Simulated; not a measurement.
**BAs: isotropic strain −0.50 %**

The reference is BAs in the zinc blende structure (space group F-43m, No. 216; a = 4.7322 Å).

Now apply this change: the cell is scaled by 0.9950 in all directions; the atoms relax in the strained cell.

Computed with Kohn–Sham DFT with the LDA functional, run with PAW and 420 eV plane waves, without spin-orbit coupling. Settings: 12×12×12 k-points, 0.05 eV Fermi–Dirac smearing.

- Volume per atom = 13.05 Å³ (base 13.25 Å³)
- Space group = F-43m (No. 216) (base F-43m (No. 216))
- Shortest interatomic distance = 2.039 Å (base 2.049 Å)
- Energy relative to the base (free energy F) = +1.4 meV/atom
- Pressure = 2.28 GPa (base 0.00 GPa)
- Band gap = 1.10 eV (base 1.11 eV)
- Smallest direct gap = 3.31 eV (base 3.29 eV)
- Electron mass = 1.3 mₑ along k, 0.21 mₑ across (off the special points) (base 1.3 mₑ along k, 0.22 mₑ across (off the special points))
- Hole mass (degenerate bands, along [100]) = 0.23, 0.23, 0.24 mₑ (at Γ) (base 0.23, 0.23, 0.24 mₑ (at Γ))

Masses are band curvatures over ±0.01 Å⁻¹ around the edge. Along k means along the line from Γ to the band edge. Gaps are read on the SCF mesh and a high-symmetry path. No phonon test of stability was made.
